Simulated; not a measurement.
## ZrC: energy against strain

ZrC (rock salt, Fm-3m, 13.051 Å³/atom at rest) under an equal strain ε in the (111) plane with the normal axis free, as in a coherent film. PBE in a plane-wave DFT program (PAW, default set), 420 eV, 21×21×21 Γ-centred mesh, Fermi-Dirac smearing 0.10 eV; ions are relaxed within the symmetry of each cell.

Here s stands for strain and y for E less E0.

```csv
strain (%),E less E0 (meV/atom)
-1.25,6.23
-0.83,2.72
-0.42,0.69
0.00,0.00
0.42,0.70
0.83,2.66
1.25,5.97
2.50,?
```

Taking a parabola for y over the 7 complete rows: Least squares gives y = 0.004 - 0.0763·s + 3.9014·s². Residuals (row less fit): 0.035, -0.035, -0.034, -0.004, 0.040, 0.032, -0.035; standard error 0.043 (degrees of freedom: 4). Twice the quadratic coefficient over the volume, 2 × 3.9014 meV × 10⁴ × 0.1602 / 13.051 Å³, is twice the biaxial elastic modulus of this plane = 958 ± 7 GPa.

**Question.** What does the fit predict for y at s = 2.50, and how far is the calculated value from it?

**Answer.** y = 0.004 - 0.0763 × 2.50 + 3.9014 × 2.50² = 24.197 meV/atom. The calculation gives 23.18 meV/atom, 1.017 meV/atom below the prediction (4.4 % of the range of y in the table). The row lies outside the fitted rows, so this is an extrapolation. From the scatter of the fitted rows alone, a prediction at this place has a standard error of 0.165 meV/atom, so the miss is 6.2 times that.

One order more, fitted to all 13 runs of the series, follows each within 0.01, so the miss is the next term of a smooth law. In a metal these values are sensitive to mesh and smearing; energies are taken to zero smearing, stresses follow the free energy. Rows are the converged runs of the series near zero and its far end; series whose fitted rows scatter by over a few per cent of the range, as at a crossing or softening among them, aren't shown in this form. Most that stay on the fit to the last digits aren't either.
